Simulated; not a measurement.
A structure of (Ru,Os) alloy cell OsRu (hexagonal close-packed start) off equilibrium:

```
CELL_PARAMETERS angstrom
      0.00000    -4.75952    -4.32699
      0.00000     4.76006    -4.32758
      5.49651    -0.00027     4.32728
ATOMIC_POSITIONS crystal
  Os 0.58490 0.41623 0.25074
  Os 0.20714 0.54260 0.99978
  Os 0.70736 0.04282 0.00022
  Ru 0.33406 0.16655 0.75098
  Os 0.45725 0.79334 0.50000
  Os 0.95726 0.29183 0.50000
  Ru 0.08308 0.91556 0.24902
  Os 0.83415 0.66549 0.74926
  Ru 0.54164 0.20888 0.50000
  Ru 0.16802 0.33304 0.24983
  Os 0.66720 0.83145 0.24985
  Ru 0.29101 0.95915 0.00010
  Ru 0.41818 0.58320 0.75017
  Os 0.91735 0.08161 0.75015
  Ru 0.04050 0.70921 0.50000
  Ru 0.79091 0.45905 0.99990
```

The numbers are results of r2SCAN (plane waves to 500 eV, PAW), not measurements. No spin–orbit coupling; the runs are not spin-polarised. Its k-point mesh 6×6×6, Fermi–Dirac width 0.05 eV.

What forces act on the atoms (eV/Å, in the order given), and what is the pressure?


```json
[
 {"atom": "Os1", "Fx": "-0.032", "Fy": "-0.019", "Fz": "-0.018"},
 {"atom": "Os2", "Fx": "-0.016", "Fy": "-0.023", "Fz": "0.008"},
 {"atom": "Os3", "Fx": "0.016", "Fy": "-0.023", "Fz": "0.008"},
 {"atom": "Ru4", "Fx": "-0.040", "Fy": "-0.044", "Fz": "0.015"},
 {"atom": "Os5", "Fx": "0.000", "Fy": "-0.106", "Fz": "-0.016"},
 {"atom": "Os6", "Fx": "0.000", "Fy": "0.049", "Fz": "0.010"},
 {"atom": "Ru7", "Fx": "0.040", "Fy": "-0.044", "Fz": "0.015"},
 {"atom": "Os8", "Fx": "0.032", "Fy": "-0.019", "Fz": "-0.018"},
 {"atom": "Ru9", "Fx": "0.000", "Fy": "0.029", "Fz": "-0.019"},
 {"atom": "Ru10", "Fx": "-0.018", "Fy": "0.021", "Fz": "0.008"},
 {"atom": "Os11", "Fx": "0.048", "Fy": "0.084", "Fz": "-0.008"},
 {"atom": "Ru12", "Fx": "-0.011", "Fy": "-0.008", "Fz": "-0.008"},
 {"atom": "Ru13", "Fx": "0.018", "Fy": "0.021", "Fz": "0.008"},
 {"atom": "Os14", "Fx": "-0.048", "Fy": "0.084", "Fz": "-0.008"},
 {"atom": "Ru15", "Fx": "0.000", "Fy": "0.007", "Fz": "0.032"},
 {"atom": "Ru16", "Fx": "0.011", "Fy": "-0.008", "Fz": "-0.008"}
]
```

Pressure: -10.14 GPa.
